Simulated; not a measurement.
System: rutile NiF2. Method: r²SCAN0 (PAW).

Run with plane-wave cutoff 520 eV, 6×6×8 k mesh (along the axes of the cell as run), Fermi–Dirac smearing 0.01 eV, spin-polarised with parallel moments, scalar-relativistic PAW data made under PBE.

Cell (measured lattice):

```
CELL_PARAMETERS angstrom
      4.64980     0.00000     0.00000
      0.00000     4.64980     0.00000
      0.00000     0.00000     3.08380
ATOMIC_POSITIONS crystal
  Ni 0.00000 0.00000 0.00000
  Ni 0.50000 0.50000 0.50000
  F  0.30448 0.30448 0.00000
  F  0.80448 0.19552 0.50000
  F  0.19552 0.80448 0.50000
  F  0.69552 0.69552 0.00000
```
Starting moments (μB, in the order of the record's atoms Ni Ni F F F F): 2.0 2.0 0.0 0.0 0.0 0.0.

### Question
Predict the band gap.

### Answer

band gap: 7.40 eV (on the SCF k mesh) (direct)

Note: the magnetic order was assumed, not searched for or taken from measurement; cell and atoms aren't relaxed at this level (largest force component 0.03 eV/Å, pressure -1.8 GPa).

Computed values are for the static lattice.

The program is a first-principles code.
